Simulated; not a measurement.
# SnTe: biaxial strain −2.00 %, plane normal [001], relaxed out of plane

The parent structure is SnTe in the rock salt structure (space group Fm-3m, No. 225; a = 6.409 Å). Axes: x, y, z lie along the cube axes.

It is then changed as follows: compressive biaxial strain of 2.00 % in the plane normal to [001], as in epitaxy on a mismatched substrate; the out-of-plane cell vector and the atoms relax.

The values are results of plane-wave PAW DFT at the PBE level (unnamed code 420 eV), no SOC, not measurements. Γ-centred 13×13×13 mesh, Fermi–Dirac width 0.05 eV.

The volume per atom falls by 1.27 Å³, from 32.91 Å³ to 31.64 Å³ and the energy increases by 11 meV/atom. The pressure (mean of the normal stresses, compression positive) goes from zero to 1.80 GPa and the band gap rises by 0.04 eV to 0.09 eV (uncertain: the edges found look like a band crossing or inverted bands; the changed cell). The out-of-plane strain is +0.12 % and the ratio −ε⊥/ε∥ is 0.06. The mean in-plane stress (compression positive) is +2.7 GPa.

Spin-orbit coupling, missing from the scalar runs, can matter with Te. Stability against distortions was not tested. The zero or small gap of SnTe can change with the level of theory.
